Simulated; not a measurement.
**Defect calculation: As interstitial in zinc-blende InAs**

Method: PBE, PAW (plane waves to 420 eV). Set-up: 64-site cell; 2×2×2 shifted k-points; start: void with 4In nearest; no spin–orbit coupling; the functional closes the host's gap; not converged in cell size; relaxed from one start, so a lower configuration may exist.

Neighbours after relaxation, in Å: of the As atom: As 2.62, As 2.62, As 2.63, In 2.83, In 2.84, In 2.84.

Formation energies E_f are those of the neutral cell. Chemical conditions: As-rich (Δμ(As) = 0.00 eV; only phases computed here count, gases as isolated molecules at 0 K); In-rich (Δμ(As) = -0.48 eV; only phases computed here count, gases as isolated molecules at 0 K). Reference phases: As: rhombohedral As.

The name describes the start; the neighbours show where the atoms ended.

| charge | moment (μB) | largest move off a lattice site (Å) | E_f, As-rich (eV) | E_f, In-rich (eV) |
|---|---|---|---|---|
| 0† | quenched | 0.25 | 2.83 | 3.31 |

† Not settled in this cell, so no level is given: charge 0: a level filled in part.

Starting moments that weren't kept: charge 0 began with 1 μB and ended with 0.0.
